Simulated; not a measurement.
# Pressure series in PtS2

Start from PtS₂ in the CdI2 type structure (space group P-3m1, No. 164; layered, stacked along the Cartesian z axis).

```cif
data_PtS2
_chemical_formula_sum 'Pt1 S2'
_space_group_name_H-M_alt 'P 1'
_space_group_IT_number 1
_cell_length_a 3.58364
_cell_length_b 3.58364
_cell_length_c 4.65679
_cell_angle_alpha 90.000
_cell_angle_beta 90.000
_cell_angle_gamma 120.000
loop_
_space_group_symop_operation_xyz
  'x, y, z'
loop_
_atom_site_label
_atom_site_type_symbol
_atom_site_fract_x
_atom_site_fract_y
_atom_site_fract_z
_atom_site_occupancy
Pt1 Pt 0.00000 0.00000 0.00000 1
S1 S 0.66667 0.33333 0.25897 1
S2 S 0.33333 0.66667 0.74103 1
```

Cell and atoms are relaxed at each pressure.

Computed with PBE-D3(BJ) (PAW; 420 eV plane waves; no SOC).

Problem. Only one of these has a band gap. Which?
A) pressure 1.5 GPa
B) pressure 0.3 GPa
C) pressure −1 GPa
D) pressure 10 GPa

Solution. C, pressure −1 GPa. Computed: pressure 10 GPa: zero; pressure −1 GPa: 0.25 eV; pressure 0.3 GPa: zero; pressure 1.5 GPa: zero

With Pt present, leaving out spin-orbit coupling can change the band edges. Load acts through the strain it causes; cell and atoms are relaxed under it. Stability against distortions was not tested. Competing high-pressure phases were not computed. All final runs are without spin polarisation. The zero or small gap of PtS2 can change with the level of theory.
